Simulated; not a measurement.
Bond-angle distributions (per cent of the angles at each element, bins of 10°) of a relaxed model of amorphous Si₂₄Ge₂₄ at 3.92 g/cm³. Computed with PBE, scalar-relativistic without spin-orbit coupling (plane waves to 420 eV, PAW).

It comes from a melt-quench run on a machine-learned potential (CHGNet), relaxed afterwards by DFT. The hot cell started wider than the set density and was brought back towards it in steps. It is the lowest in DFT energy of 4 quenches. It is a model cell: composition and starting density were chosen by hand, and all elements were melted together. No dispersion term was used. A short ab initio anneal came between quench and relaxation. Its density started from a set value of 3.66 and ended at 3.92 g/cm³. Cooling (nominally 100 K/ps over its main leg) ran many orders faster than in experiment, which tends to leave more defects and strain. One small periodic cell is one sample of the glass; other quenches scatter about these values. Volume and shape were free in the relaxation. Stress components on the final sampling reach 0.6 GPa. On a 2×2×2 Γ-centred mesh force components of up to 0.27 eV/Å stay, since the relaxation ran on one k-point at (1/4, 1/4, 1/4).

Cut-offs for bonds: Si-Si 2.66 Å, Si-Ge 2.80 Å, Ge-Ge 2.85 Å.

```
angle (°)  at Si  at Ge
---------  -----  -----
50-60          0      0
60-70          0      1
70-80          2      1
80-90         11     18
90-100        21     15
100-110       22     23
110-120       22     21
120-130       12     12
130-140        7      2
140-150        3      4
150-160        0      1
160-170        1      1
170-180        0      0
```

They go with these counts of neighbours within the cut-offs, cation contacts included: Si mean 4.1, most often 4; Ge mean 4.0, most often 4.
